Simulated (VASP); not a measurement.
# ZnS: band gap against strain

ZnS (wurtzite, P6_3mc, 19.215 Å³/atom and stress up to 0.29 GPa in the relaxed cell, c along z) under an equal strain ε along x and y, with z held. PBEsol in VASP (plane waves, PAW), 480 eV, 12×12×6 Γ-centred mesh, Gaussian smearing 0.05 eV; ions are relaxed, or left where forces stay under 0.02 eV/Å, within the symmetry of each cell. Gaps are the smallest on the run's k-mesh, which can miss an edge that lies off it, without spin-orbit coupling; in all rows the valence edge lies at Γ and the conduction edge at Γ.

Here s stands for strain and Eg for gap.

```
strain (%)  gap (eV)
----------  --------
0.00           2.169
0.50           2.137
1.00           2.105
1.50           2.072
3.00               ?
```

The 4 complete rows are fitted with a straight line, Eg against s. Means: s 0.75000, Eg 2.1208. About the means, the sum of products is -0.080750 and the sum of squares of s is 1.2500; the slope is their ratio. Least squares gives Eg = 2.1692 - 0.06460·s. Residuals (row less fit): -0.0002, 0.0001, 0.0004, -0.0003; standard error 0.0004 (degrees of freedom: 2). Over these rows the gap moves by -6.46 ± 0.03 eV per unit strain.

Problem. Predict the withheld Eg at s = 3.00 from the fit, and compare with the calculation.

Solution. Eg = 2.1692 - 0.06460 × 3.0 = 1.9754 eV. The calculation gives 1.913 eV, 0.0624 eV below the prediction (24.4 % of the range of Eg over all five rows, this one included). The row lies outside the fitted rows, so this is an extrapolation. The scatter of the fitted rows lies at the last printed digit.

The fitted rows are straight to the last digits, yet beyond 1.50 % the gap falls much faster. That points to a kink rather than smooth curvature: most likely another valence level, of p_z character, becomes the highest at Γ under the in-plane tension. A fit to rows on one side of such a crossing can't foresee it. ZnS is here the high-temperature form. Rows are the converged runs of the series near zero and its far end, less any whose ions stayed unrelaxed beside relaxed ones; series whose fitted rows scatter by over a few per cent of the range, as at a crossing or softening among them, aren't shown in this form. Most that stay on the fit to the last digits aren't either.
